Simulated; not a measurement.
Pressure series in ZnS

Start from ZnS (space group R3m, No. 160; a = 3.785 Å, c = 37.176 Å (hexagonal axes)).

Cell and atoms are relaxed at each pressure.

Method: PBEsol, no spin-orbit coupling.

Notes on the quantities. enthalpy: H = E + PV relative to the base's energy.

| change | band gap | density | enthalpy |
|---|---|---|---|
| base | 2.12 eV | 4.21 g/cm³ | – |
| pressure 0.3 GPa | 2.13 eV | 4.23 g/cm³ | +0.04 eV/atom |
| pressure 0.7 GPa | 2.16 eV | 4.25 g/cm³ | +0.08 eV/atom |
| pressure 1.5 GPa | 2.20 eV | 4.29 g/cm³ | +0.18 eV/atom |

Load acts through the strain it causes; cell and atoms are relaxed under it. No phonon test of stability was made. This is not the structure that ZnS has at room temperature and ambient pressure.
